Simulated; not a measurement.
```xyz
24
Lattice="3.3137 0.0000 0.0000 0.0000 3.3137 0.0000 0.0000 0.0000 29.3007" Properties=species:S:1:pos:R:3 pbc="T T T"
Ca     0.0000     0.0000    -0.0086
O      1.6569     1.6569     0.0466
Ca     1.6569     1.6569     2.4788
O      0.0000     0.0000     2.4749
Ca     0.0000     0.0000     4.9382
O      1.6569     1.6569     4.9386
Ca     1.6569     1.6569     7.3977
O      0.0000     0.0000     7.3974
Ca     0.0000     0.0000     9.8571
O      1.6569     1.6569     9.8610
Ca     1.6569     1.6569    12.3445
O      0.0000     0.0000    12.2893
Cd     0.0000     0.0000    14.7611
O      1.6569     1.6569    14.7572
Cd     1.6569     1.6569    17.1789
O      0.0000     0.0000    17.1763
Cd     0.0000     0.0000    19.6051
O      1.6569     1.6569    19.6049
Cd     1.6569     1.6569    22.0315
O      0.0000     0.0000    22.0317
Cd     0.0000     0.0000    24.4577
O      1.6569     1.6569    24.4603
Cd     1.6569     1.6569    26.8755
O      0.0000     0.0000    26.8794
```

Calculation: PBE (plane waves to 420 eV, PAW). Scalar-relativistic, without spin–orbit coupling; PBE gaps are too small against experiment. Its k-point mesh 9×9×1, Fermi–Dirac width 0.01 eV.

Q: This cell holds two materials in layers. Name them, and give its gap.

A: A (001) superlattice of 6 layers of CaO and 6 of CdO (both in the rock salt type), in-plane lattice that of CaO strained by -3 %; the cell holds Ca6O12Cd6.
```
Quantity                                                                                Value
----------------------------------------------------------------------  ---------------------
strain of bulk CaO held on this lattice, in plane and along the normal  -3.00 %, then +1.85 %
strain of bulk CdO held on this lattice, in plane and along the normal  -1.71 %, then +1.99 %
PBE gap of the superlattice over the mesh and listed points off it                    0.15 eV
```
